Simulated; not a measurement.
The parent structure is HgS (space group P3_221, No. 154; a = 4.139 Å, c = 9.408 Å; made of chains).

The other end (x = 1) is HgO (space group P3_221, No. 154; a model cell, its experimental status unchecked; made of chains): 16.48 Å³/atom, gap 1.44 eV; this end may not be an ambient phase.

Calculations: PBEsol (PAW, no SOC).

O replaces a fraction x of S; each row is one arrangement (x, atoms in the cell, starting space group or random), fully relaxed.

One change was made to it. Results:

The band gap drops by 0.18 eV to 1.05 eV; the gap character (in this cell's own zone, which can be folded) amounts to indirect, k = (0.100, 0.100, 0) in the run's primitive reciprocal basis → Γ; the mixing energy comes out as +23 meV/atom (against an end that may be hypothetical); the volume per atom falls by 2.93 Å³, from 23.26 Å³ to 20.33 Å³.

Problem. What was done to the base?
(A) x(O) = 0.667, 12 atoms, P1 (arrangement B)
(B) x(O) = 0.5, 12 atoms, C2
(C) x(O) = 0.167, 12 atoms, C2
(D) x(O) = 0.333, 12 atoms, C2
(E) x(O) = 0.667, 12 atoms, P1 (arrangement A)

Solution. B, x(O) = 0.5, 12 atoms, C2. For comparison, the band gap in the other runs: x(O) = 0.333, 12 atoms, C2 gives 1.20 eV; x(O) = 0.667, 12 atoms, P1 (arrangement B) gives 1.31 eV; x(O) = 0.667, 12 atoms, P1 (arrangement A) gives 1.41 eV; x(O) = 0.167, 12 atoms, C2 gives 1.21 eV.

Each cell is one ordered arrangement of few atoms, which overstates ordering effects compared with a random alloy. Spin-orbit coupling, missing from the scalar runs, can matter with Hg. No phonon test of stability was made. No dispersion term is included in the PBEsol runs. k-point labels follow each cell's own Brillouin zone.
